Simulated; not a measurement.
Input:

```xyz
3
Lattice="1.5700 0.9064 5.8209 -1.5700 0.9064 5.8209 0.0000 -1.8128 5.8209" Properties=species:S:1:pos:R:3 pbc="T T T"
W      0.0000     0.0000     0.0112
S      0.0000     0.0000     7.3945
S      0.0000     0.0000     4.2718
```

Computed with PBEsol+D3BJ with spin-orbit coupling, rigid bands (plane waves, PAW). Condition of this run: biaxial stress xx = yy = -2 GPa (compression positive) (the target of the relaxation). Geometry: cell and atoms relaxed with PBEsol+d3bj, then loaded as said.

### Question
What conductivity effective mass do dilute holes have at 300 K?

### Answer
0.43 (x), 0.43 (y), 0.98 (z) mₑ.

### Question
What conductivity effective mass do dilute electrons have at 300 K?

### Answer
0.53 (x), 0.53 (y), 0.42 (z) mₑ.

### Question
And the band gap?

### Answer
0.55 eV at this level; semilocal functionals usually fall short of the measured gap.

Rigid bands, one relaxation time for all states, no polarons. Geometry: cell and atoms relaxed with PBEsol+D3(BJ).

PBEsol with a dispersion correction tends to overbind, so the cell can be several per cent short, in bad cases over ten, which usually narrows a gap: WS2 under load (space group R3m).
